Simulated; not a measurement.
Where the default PAW files enter, the runs use the earlier of the program's two default sets.

Given:

```xyz
6
Lattice="3.5580 0.0000 0.0000 0.0000 3.5580 0.0000 0.0000 0.0000 5.1719" Properties=species:S:1:pos:R:3 pbc="T T T"
Hf     1.7790     1.7790     2.5859
Hf     0.0000     0.0000     0.0000
O      0.0000     1.7790     3.6059
O      0.0000     1.7790     1.0199
O      1.7790     0.0000     4.1519
O      1.7790     0.0000     1.5660
```

Space group of this cell: P4_2/nmc. The cell is taken as given; by r2SCAN its mean pressure is 4.2 GPa.

These are r2SCAN (plane waves, PAW) values and carry that method's errors.

The current runs along the normal of the first two printed vectors; no spin-orbit coupling. Scaled by the factor s: all lengths (ions clamped). The meshes follow the cell: 10×10×6 and 10×10 across at s = 0.98, 8×8×6 and 8×8 across at s = 1.00, 8×8×6 and 8×8 across at s = 1.02.

| s | mean pressure (GPa) | slowest mid-gap decay constant κ (1/Å) |
|---|---|---|
| 0.98 | 23.2 | ? |
| 1.00 | 4.2 | 0.378 |
| 1.02 | -10.5 | 0.365 |

### Question
Take the slope of the slowest mid-gap decay constant κ against ln s from the two given rows, extrapolate to s = 0.98, and say what the run there gives.

### Answer
Slope = (0.365 − 0.378) / ln 1.02 = -0.656 1/Å. The line gives 0.378 + (-0.656) × ln 0.98 = 0.391 1/Å. The run gives 0.393 1/Å, 0.002 1/Å over the line, 13 % of the predicted step.
